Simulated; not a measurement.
Step 2 of the relaxation of Ga vacancy + O on the N site + O on the N site + O on the N site in wurtzite GaN, charge +1: positions (Å) and forces (eV/Å). Calculation: PBE, PAW (plane waves to 420 eV). 2×2×2 shifted k-points, spin-polarised from a moment of 1 μB. The relaxation began from the geometry relaxed at the charge before, with small random moves.

```
95
Lattice="9.6554 0.0000 0.0000 0.0000 11.1491 0.0000 0.0000 0.0000 10.4862" Properties=species:S:1:pos:R:3:forces:R:3 pbc="T T T"
Ga    -0.0134     3.7492     2.6112    0.2404   -0.2433   -0.0611
Ga     1.6069     0.9270     2.6072    0.2485   -0.1701    0.0522
Ga     1.6148     4.6689     5.2639    0.2326    0.1801   -0.2693
N     -0.0083     1.8458     2.0595    0.0218    0.4141   -0.1725
O     -0.0039     3.9518     4.5404    0.0490   -0.2191   -0.1352
O      1.7883     0.7995     4.5407    0.0867    0.5765   -0.1697
N      1.6142     4.6486     1.9793   -0.1576   -0.0553    0.0424
Ga    -0.0054     1.8563    10.5117    0.0275   -0.0056    0.1905
Ga     0.0055     3.7175     7.8801   -0.1655    0.6572   -0.0875
Ga     1.6247     0.9218     7.8863    0.2244   -0.2381   -0.1638
Ga     1.6120     4.6528    10.4882    0.1559    0.0557    0.0562
N     -0.0120     1.8572     7.4604    0.5873    0.0740    0.1028
N      0.0000     3.7213     9.8796    0.0013   -0.1675   -0.2320
N      1.6120     0.9278     9.8781   -0.1167    0.0409   -0.1622
N      1.6058     4.6479     7.2047   -0.1572   -0.2079    0.2025
Ga    -0.0001     7.4534     5.2386    0.0014   -0.1474   -0.0444
Ga     0.0008     9.2865     2.5997   -0.0487    0.0067    0.1794
Ga     1.6099     6.5117     2.6215    0.0335    0.0214   -0.0048
Ga     1.6184    10.2125     5.2396    0.0289   -0.5610    0.1943
N      0.0011     7.4309     1.9680   -0.0429   -0.0024    0.0193
N     -0.0044     9.3211     4.5965    0.0828    0.1236   -0.2040
N      1.6111     6.5218     4.5941   -0.0109   -0.0859    0.0590
N      1.6095    10.2150     1.9804   -0.0487    0.1238   -0.0516
Ga    -0.0004     7.4315    10.4785   -0.0010    0.0143    0.0049
Ga    -0.0009     9.2942     7.8543   -0.0118   -0.0869    0.0522
Ga     1.6034     6.5069     7.8579    0.0624    0.1156    0.0776
Ga     1.6106    10.2082    10.4823   -0.0099   -0.1005    0.1151
N      0.0001     7.4361     7.2071   -0.0382    0.0235    0.0796
N     -0.0015     9.2932     9.8296   -0.0190    0.0139    0.0327
N      1.6078     6.5015     9.8361   -0.0302   -0.0189   -0.0913
N      1.6137    10.2127     7.2109   -0.0707    0.3879   -0.0672
Ga     3.2453     1.8779     5.2498   -0.0771   -0.4129    0.0391
Ga     3.2147     3.7165     2.6116    0.0236   -0.0172    0.0101
Ga     4.8260     0.9213     2.6274   -0.0068    0.0171   -0.0333
Ga     4.8300     4.6394     5.2447   -0.0295   -0.0909   -0.1704
N      3.2172     1.8605     1.9805   -0.0915   -0.0664    0.0337
N      3.1802     3.6853     4.5895    0.0761    0.3871    0.0339
N      4.8243     0.9313     4.5949    0.1431    0.0867    0.1442
N      4.8243     4.6388     1.9754   -0.0018    0.0312   -0.0343
Ga     3.2238     1.8579    10.4910    0.1133    0.0962    0.0261
Ga     3.2173     3.7139     7.8619    0.0531    0.0758    0.0597
Ga     4.8278     0.9193     7.8601    0.0200   -0.0355    0.0443
Ga     4.8261     4.6417    10.4793   -0.0021    0.0981    0.0435
N      3.2187     1.8575     7.2138   -0.1949   -0.0848   -0.0444
N      3.2158     3.7159     9.8371   -0.0597   -0.0539   -0.0459
N      4.8271     0.9281     9.8343   -0.0289    0.0252   -0.0320
N      4.8256     4.6432     7.2077    0.0162   -0.0769    0.0632
Ga     3.2238     7.4277     5.2435    0.0291    0.0385   -0.0398
Ga     3.2209     9.2886     2.6209    0.0520   -0.0555   -0.0084
Ga     4.8232     6.5033     2.6134    0.0140   -0.0118   -0.0218
Ga     4.8242    10.2166     5.2422   -0.0089    0.0506   -0.0697
N      3.2173     7.4319     1.9679   -0.0069    0.0080   -0.0054
N      3.2278     9.2783     4.5925   -0.0743    0.0081    0.0577
N      4.8266     6.4837     4.5880   -0.0184   -0.0217    0.0469
N      4.8245    10.2223     1.9706    0.0231   -0.0229    0.0358
Ga     3.2197     7.4276    10.4771   -0.0205    0.0598    0.0738
Ga     3.2181     9.2873     7.8598    0.1016   -0.0950    0.0564
Ga     4.8273     6.5057     7.8626   -0.0001   -0.0134    0.0413
Ga     4.8254    10.2190    10.4845   -0.0049   -0.0388    0.0165
N      3.2193     7.4269     7.2155   -0.0447    0.0220    0.0170
N      3.2162     9.2904     9.8370    0.0124   -0.0071   -0.0612
N      4.8245     6.5018     9.8377    0.0610   -0.0642   -0.0517
N      4.8260    10.2174     7.2123   -0.0228    0.0407    0.0479
Ga     6.4292     1.8718     5.2594   -0.1868   -0.2276   -0.2116
Ga     6.4307     3.7134     2.6063    0.0412   -0.0099    0.0016
Ga     8.0379     0.9206     2.6259   -0.2170   -0.0966   -0.3862
Ga     8.0357     4.6803     5.2394   -0.2181    0.1234    0.1734
N      6.4321     1.8564     1.9750    0.1058   -0.0276    0.0554
N      6.4764     3.6947     4.5842   -0.1365    0.1283    0.0612
O      7.8595     0.8031     4.5151   -0.0383    0.1867    0.3847
N      8.0452     4.6481     1.9811   -0.1280    0.0115   -0.0867
Ga     6.4289     1.8559    10.4848   -0.0819    0.1004    0.0594
Ga     6.4412     3.7145     7.8560   -0.0754    0.0864    0.0889
Ga     8.0668     0.9277     7.8723   -1.0497   -0.4628    0.0194
Ga     8.0423     4.6530    10.4802   -0.1761    0.0549    0.1178
N      6.4318     1.8587     7.2061    0.3905   -0.1673    0.1420
N      6.4348     3.7153     9.8365    0.0922   -0.0484   -0.0738
N      8.0413     0.9234     9.8750    0.1195    0.1111   -0.2306
N      8.0429     4.6595     7.2076    0.2967   -0.3446   -0.0212
Ga     6.4234     7.4296     5.2460    0.0241   -0.0101   -0.0779
Ga     6.4313     9.2884     2.6221   -0.0849   -0.0677   -0.0562
Ga     8.0397     6.5134     2.6164    0.0214    0.0513    0.0247
Ga     8.0279    10.1842     5.2374    0.0227   -0.0860    0.1906
N      6.4320     7.4294     1.9670    0.0047    0.0499    0.0390
N      6.4251     9.2802     4.5940   -0.0527   -0.0579    0.0018
N      8.0419     6.5253     4.5916   -0.0240    0.0458    0.0048
N      8.0398    10.2145     1.9803    0.0993    0.0838   -0.0191
Ga     6.4336     7.4350    10.4812   -0.0262   -0.0682    0.0142
Ga     6.4316     9.2946     7.8634   -0.0485   -0.1164    0.0476
Ga     8.0456     6.5078     7.8605   -0.0295    0.1672    0.0347
Ga     8.0420    10.2134    10.4861   -0.0069   -0.1912    0.0725
N      6.4325     7.4337     7.2134    0.0406    0.0139    0.0768
N      6.4338     9.2879     9.8398    0.0321    0.0944   -0.0782
N      8.0446     6.5043     9.8376    0.0098   -0.0094   -0.0665
N      8.0397    10.2187     7.2105    0.0798    0.2876   -0.1183
```

The cell's energy here lies 0.14 eV above the relaxed end, reached after 6 steps.
